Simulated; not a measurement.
Start from SnO (space group Cmce, No. 64, after relaxation; a = 4.509 Å, b = 5.163 Å, c = 12.144 Å; a layered crystal). This is an orthorhombic polymorph, not the ordinary tetragonal litharge-type SnO (P4/nmm), whose gap differs.

Levels (PAW): r2SCAN+rVV10 (500 eV, without spin-orbit coupling); HSE06 (420 eV, no spin-orbit coupling).

Its gap is 1.64 eV with r2SCAN+rVV10 and 2.10 eV with HSE06.

Now apply this change: cell and atoms relaxed at a pressure of 1.5 GPa.

With r2SCAN+rVV10 the gap becomes 1.47 eV.

### Question
If the HSE06 correction stayed the same, what would the HSE06 gap be, and what does the HSE06 run give?

### Answer
A rigid correction of +0.46 eV gives 1.93 eV. The HSE06 run gives 1.90 eV, so the two effects roughly add.

Single points use the geometry relaxed with r2SCAN+rVV10. The hybrid gap comes from the SCF mesh plus the semilocal run's edge points and a few special points and is an upper bound. Load acts through the strain it causes; cell and atoms are relaxed under it. No phonon test of stability was made.
